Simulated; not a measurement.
Functionals compared on a constructed model of the (111) surface of fcc Ag, a pseudomorphic layer of Re in the host's stacking (bottom of the slab: a bare face, its two planes held), in the program (plane waves, PAW). The structure was relaxed with PBE; the other rows are single points on it. Cutoff 420 eV.

Model: 7-atom slab, 14.5 Å thick at the start with caps and adatoms, 15x15x1 mesh, Fermi-Dirac 0.1 eV, dipole correction, 2 atoms held, the rest relaxed; symmetry of the start imposed; no spin, no spin-orbit, no U. In PBE it is, or lies within 0.01 eV a 1x1 cell of, the lowest of the 2 structures of its composition computed so far; subsurface sites and larger cells were not tried. These notes are the PBE run's.

```
functional  work function of the top face (eV)          rough cost of the single point
----------  ----------------------------------  --------------------------------------
PBE                                       5.66                                       –
RPBE                                         …  about 23 core-seconds (a rough figure)
```

Task: Some entries are withheld; supply them.

Result: 
- RPBE, work function of the top face (eV): 5.53

The program is a first-principles code.
